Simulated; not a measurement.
Input:

```
CSi
1.0
    0.06706     2.25407     2.12219
    2.25407     0.06706     2.12219
    2.32113     2.32113     0.00000
Si C
1 1
Cartesian
  0.00000   0.00000   0.01113
  1.16056   1.16056   1.04996
```

These are PBE with spin-orbit coupling, rigid bands (plane waves, PAW) values and carry that method's errors. Condition of this run: uniaxial stress along [110] of -25 GPa (compression positive) (the target of the relaxation). How the cell was made: cell and atoms relaxed with PBEsol, then loaded as said.

Problem. What conductivity effective mass do dilute electrons have at 300 K?

Solution. 0.26 (x), 0.26 (y), 0.62 (z) mₑ.

Problem. What conductivity effective mass do dilute holes have at 300 K?

Solution. 0.70 (x), 0.70 (y), 0.63 (z) mₑ.

Problem. And the band gap?

Solution. 0.68 eV at this level; semilocal functionals usually fall short of the measured gap.

Rigid bands, one relaxation time for all states, no polarons. Each mass comes from the diagonal element of the conductivity tensor along that Cartesian axis. Under this stress x and y aren't principal axes: the tensor also has an xy element, so the masses along [110] and [1-10] differ from each other though x and y agree. Geometry: cell and atoms relaxed with PBEsol.
